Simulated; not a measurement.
Effect of pressure 2.1 GPa on SiC

Consider SiC in the zinc blende structure (space group F-43m, No. 216; a = 4.357 Å).

It is then changed as follows: cell and atoms relaxed at a pressure of 2.1 GPa.

The values are results of DFT with PBEsol, PAW potentials and a 420 eV plane-wave cutoff, no spin-orbit coupling, not measurements. Γ-centred 13×13×13 mesh, Fermi–Dirac width 0.05 eV.

The volume per atom shrinks by 0.10 Å³, from 10.34 Å³ to 10.24 Å³ and the density rises by 0.03 g/cm³ (3.22 g/cm³ → 3.25 g/cm³). The lattice parameter a falls by 0.0135 Å to 4.343 Å and the shortest interatomic distance shrinks by 0.006 Å, from 1.887 Å to 1.881 Å. The band gap is still 1.24 eV and the gap character is still indirect, Γ → X. The width of the top valence band increases by 0.036 eV (4.75 eV → 4.78 eV) and the electron mass across k is still 0.22 mₑ (at X). The hole mass (degenerate bands, along [100]) is still 0.37, 0.59, 0.59 mₑ (at Γ).

Final structure:

```
CELL_PARAMETERS angstrom
      0.00000     2.17170     2.17170
      2.17170     0.00000     2.17170
      2.17170     2.17170     0.00000
ATOMIC_POSITIONS crystal
  Si 0.00000 0.00000 0.00000
  C  0.25000 0.25000 0.25000
```

Load acts through the strain it causes; cell and atoms are relaxed under it. Masses are band curvatures over ±0.01 Å⁻¹ around the edge. Across k means perpendicular to the line from Γ to the band edge. Stability against distortions was not tested.
